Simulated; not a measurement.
SnC (model structure, started from the NiAs type, P6₃/mmc, No. 194, 4 atoms in the cell) was calculated with HSE06 (PAW).

Output (set-up and result lines):

```
WARN output.stress: scf.exx.energy_threshold = 1e-6 eV is looser than the 4e-8 eV advised for a stress under a hybrid functional (1e-8 eV for each atom of the …
Crystal: 4 atoms, lattice volume = 55.749 Å³
Basis set: ecut = 460 eV, 1275 PW (Γ), exchange–correlation on 48×48×90 points (8 copies of the dense FFT grid, shifted against one another)
Bands: 22, of which v1, the nominal top of the filled ones, is band 18 counted from 1 (17 counted from 0)
Symmetry: 24 space group operations
Space group: P63/mmc (ITA 194), of the structure as read, at distance tolerance 3.8e-5 Å
k-points: 48 of 486
SCF iter   1: F=—  HF=-12544.375773 eV  |F-HF|=—  |Δ(HF+E_count)|=         —  Δρ=5.94e-3  dr2=2.68e-2
SCF iter   2: F=—  HF=-12544.370848 eV  |F-HF|=—  |Δ(HF+E_count)|=   4.93e-3  Δρ=2.32e-3  dr2=4.09e-3
  ...
SCF 1 converged in 10 iterations: F = -12544.370229 eV  dr2 = 2.35e-11
Crystal: 4 atoms, lattice volume = 55.749 Å³
Initial density: handed on by an earlier stage of this run
Crystal: 4 atoms, lattice volume = 55.749 Å³
SCF iter   5: F=—  HF=-12552.323692 eV  |F-HF|=—  |Δ(HF+E_count)|=   3.43e-9  Δρ=1.84e-6  dr2=4.40e-9
SCF iter   6: F=-12552.323692 eV  HF=-12552.323692 eV  |F-HF|=1.18e-10  |Δ(HF+E_count)|=   1.25e-8  Δρ=5.11e-7  dr2=2.70e-10
SCF 3 converged in 6 iterations: F = -12552.323692 eV  dr2 = 2.70e-10
Free energy (F): -12552.323691 eV
Internal energy: -12552.316785 eV  (E = F + TS)
E sigma→0 (E₀):  -12552.320238 eV
Fermi energy:    13.205234 eV
--- Stress (GPa, compression-positive) ---
       -2.032138      -0.000000      -0.000000
       -0.000000      -2.032138       0.000000
       -0.000000       0.000000      -4.453290
  P = ⅓ Tr σ = -2.8392 GPa (-28.392 kbar)
```

Write an input file that could have produced this run (the log leaves some choices open).

One answer among several that fit: 
Input:
```yaml
crystal:
  lattice:
    - [3.3317243122, 0.0, 0.0]
    - [-1.6658621561, 2.8853578928, 0.0]
    - [0.0, 0.0, 5.7991798627]
  atoms:
    - { symbol: Sn, position: [0.0, 0.0, 0.0] }
    - { symbol: Sn, position: [0.0, 0.0, 0.5] }
    - { symbol: C, position: [0.3333333333, 0.6666666667, 0.25] }
    - { symbol: C, position: [0.6666666667, 0.3333333333, 0.75] }
basis:
  ecutwfc: 460
  ecutrho_ratio: 4
  xc_grid: 2
kpoints:
  mp_grid: { grid: [9, 9, 6] }
hamiltonian:
  xc: hse06
  dispersion: none
  pseudopotentials: { kind: paw }
scf:
  occupations: { method: fermi_dirac, width: 0.05 }
  convergence: { dr2_threshold: 0.0000000004 }
output:
  forces: true
  stress: true
  eigenvalues: true
```

The PAW data were made under PBE.

Note: the run warned that the count of filled bands differs between k points. Note: HSE06 gives no gap here on the run's mesh (the bands overlap by 3.2 eV), so the differing count is that of a metal. Note: the relaxation could raise the start's symmetry but not lower it, so the cell can be a saddle point. Note: cell and atoms aren't relaxed at this level (pressure -2.8 GPa).

A model structure was made by putting elements into a prototype or built by hand; it is no filed structure, need not be a known phase, and can be a saddle point held by its symmetry.
